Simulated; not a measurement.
Start of a relaxation of fcc La (1 1 1) on Si0.75Ge0.25, ordered (1 1 1) (film strained to the substrate, started from cuts of the bulks and a machine-learned relaxation), prepared with a machine-learned potential:

```yaml
crystal:
  lattice:
    - [3.91212, 0.00000, -0.03441]
    - [-3.91212, 6.77616, -0.04652]
    - [2.72057, -2.54874, 24.35900]
  atoms:
    - { symbol: Ge, position: [0.07593, 0.05218, 0.08390] }
    - { symbol: Ge, position: [0.36347, 0.43339, 0.21552] }
    - { symbol: Ge, position: [0.65802, 0.81521, 0.34607] }
    - { symbol: Ge, position: [0.97099, 0.20738, 0.47961] }
    - { symbol: Ge, position: [0.30840, 0.60783, 0.60659] }
    - { symbol: Si, position: [0.07708, 0.55184, 0.08205] }
    - { symbol: Si, position: [0.74665, 0.69689, 0.04489] }
    - { symbol: Si, position: [0.75712, 0.20791, 0.04435] }
    - { symbol: Si, position: [0.36069, 0.93208, 0.21560] }
    - { symbol: Si, position: [0.03168, 0.08160, 0.18338] }
    - { symbol: Si, position: [0.04341, 0.59037, 0.18031] }
    - { symbol: Si, position: [0.65563, 0.31513, 0.34735] }
    - { symbol: Si, position: [0.32380, 0.46373, 0.31521] }
    - { symbol: Si, position: [0.33738, 0.97356, 0.31306] }
    - { symbol: Si, position: [0.97316, 0.70730, 0.47661] }
    - { symbol: Si, position: [0.64183, 0.85657, 0.44525] }
    - { symbol: Si, position: [0.64739, 0.36183, 0.44482] }
    - { symbol: Si, position: [0.30258, 0.10226, 0.60851] }
    - { symbol: Si, position: [0.96981, 0.25323, 0.58226] }
    - { symbol: Si, position: [0.98427, 0.76495, 0.57573] }
    - { symbol: La, position: [0.62764, 0.97891, 0.69148] }
    - { symbol: La, position: [0.62481, 0.47560, 0.69006] }
    - { symbol: La, position: [0.44250, 0.75626, 0.82420] }
    - { symbol: La, position: [0.44361, 0.25590, 0.82435] }
    - { symbol: La, position: [0.10786, 0.49950, 0.95479] }
    - { symbol: La, position: [0.10438, 0.99760, 0.95602] }
```

All values below come from PBE (plane waves to 420 eV, PAW). Scalar-relativistic, without spin–orbit coupling; the runs are not spin-polarised. Its k-point mesh 9×5×1, Fermi–Dirac width 0.05 eV.

Held fixed: cell quantities a, b, gamma; free forces relaxed under 0.04 eV/Å.

What does it relax into, and how much energy is released?

The energy falls by 0.310 eV, and the end has space group P1.

```yaml
crystal:
  lattice:
    - [3.91145, -0.00082, -0.08027]
    - [-3.91262, 6.77555, -0.08062]
    - [2.43427, -2.83722, 24.27174]
  atoms:
    - { symbol: Ge, position: [0.02209, 0.02878, 0.08306] }
    - { symbol: Ge, position: [0.35590, 0.42820, 0.21333] }
    - { symbol: Ge, position: [0.68868, 0.82688, 0.34506] }
    - { symbol: Ge, position: [0.02259, 0.22668, 0.47788] }
    - { symbol: Ge, position: [0.36012, 0.63105, 0.61049] }
    - { symbol: Si, position: [0.02362, 0.52995, 0.08238] }
    - { symbol: Si, position: [0.68315, 0.67037, 0.04425] }
    - { symbol: Si, position: [0.69615, 0.18353, 0.04427] }
    - { symbol: Si, position: [0.35446, 0.92703, 0.21338] }
    - { symbol: Si, position: [0.01723, 0.07433, 0.18210] }
    - { symbol: Si, position: [0.02579, 0.58159, 0.17977] }
    - { symbol: Si, position: [0.68763, 0.32561, 0.34526] }
    - { symbol: Si, position: [0.35061, 0.47272, 0.31316] }
    - { symbol: Si, position: [0.35852, 0.97998, 0.31126] }
    - { symbol: Si, position: [0.02094, 0.72425, 0.47512] }
    - { symbol: Si, position: [0.68518, 0.87348, 0.44475] }
    - { symbol: Si, position: [0.69103, 0.37816, 0.44342] }
    - { symbol: Si, position: [0.34905, 0.12015, 0.61059] }
    - { symbol: Si, position: [0.01674, 0.27192, 0.57872] }
    - { symbol: Si, position: [0.02517, 0.77743, 0.57306] }
    - { symbol: La, position: [0.69224, 0.00896, 0.70258] }
    - { symbol: La, position: [0.68437, 0.49873, 0.69883] }
    - { symbol: La, position: [0.35995, 0.73380, 0.82521] }
    - { symbol: La, position: [0.36056, 0.23398, 0.82576] }
    - { symbol: La, position: [0.02403, 0.46534, 0.95352] }
    - { symbol: La, position: [0.02429, 0.96613, 0.95477] }
```
